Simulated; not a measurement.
# Converging the k-point mesh: a (001) slab of Os (cut from a parent of space group no. 194; 4 atoms in the cell)

```xyz
4
Lattice="2.7163 0.0000 0.0000 -1.3582 2.3524 0.0000 0.0000 0.0000 20.4476" Properties=species:S:1:pos:R:3 pbc="T T T"
Os     1.3582     0.7841     7.0000
Os     0.0000     1.5683     9.1492
Os     1.3582     0.7841    11.2984
Os     0.0000     1.5683    13.4476
```

Computed with PBE (plane waves, PAW).

Base settings: basis.ecutwfc = 30.9 Ry; kpoints.mp_grid.grid = 13 13 1; hamiltonian.xc = pbe; hamiltonian.pseudopotentials = {kind: paw} (the program's default PAW files); scf.occupations.method = fermi_dirac; scf.occupations.width = 0.0073 Ry.

Only quantities that move along the ladder and can be compared are tabulated.

The count of work is k-points × plane waves × bands × iterations; it is no time. 

The starting cell has typed, rounded lattice constants, without a prior relaxation at this level. The slab is cut from that crystal, and its faces are unrelaxed. Its lattice was rescaled by up to half a per cent. Spin polarisation is off.

Steps (kpoints.mp_grid.grid): 3 3 1; 4 4 1; 5 5 1; 6 6 1; 7 7 1; 9 9 1; 10 10 1; 12 12 1; 13 13 1; 14 14 1; 16 16 1; 19 19 1; 22 22 1; 26 26 1; 30 30 1; 36 36 1.

Q: What is the coarsest kpoints.mp_grid.grid that holds the free energy within 0.5 meV/atom of the last step, with all finer ones?

A: 16 16 1, at 0.24 of the last step's count of work; the step before is off by 2.8 meV/atom.

Q: What is the coarsest kpoints.mp_grid.grid that holds the forces within 0.02 eV/Å of the last step, with all finer ones?

A: 26 26 1; the step before is off by 0.028 eV/Å.

| kpoints.mp_grid.grid | free energy less the last step's (meV/atom) | largest difference of a force vector from the last step's (eV/Å) | count of work / last |
|---|---|---|---|
| 3 3 1 | 615.61 | 0.480 | 0.034 |
| 4 4 1 | -48.50 | 0.248 | 0.036 |
| 5 5 1 | -15.01 | 0.305 | 0.045 |
| 6 6 1 | -12.19 | 0.312 | 0.063 |
| 7 7 1 | 14.26 | 0.145 | 0.072 |
| 9 9 1 | -6.65 | 0.137 | 0.094 |
| 10 10 1 | 8.39 | 0.074 | 0.11 |
| 12 12 1 | -0.89 | 0.123 | 0.15 |
| 13 13 1 | 1.80 | 0.013 | 0.17 |
| 14 14 1 | -2.75 | 0.035 | 0.19 |
| 16 16 1 | 0.23 | 0.010 | 0.24 |
| 19 19 1 | -0.06 | 0.024 | 0.31 |
| 22 22 1 | -0.41 | 0.028 | 0.41 |
| 26 26 1 | 0.07 | 0.001 | 0.55 |
| 30 30 1 | 0.02 | 0.003 | 0.72 |
| 36 36 1 | 0.00 | 0.000 | 1.0 |

Keys are those of the program.
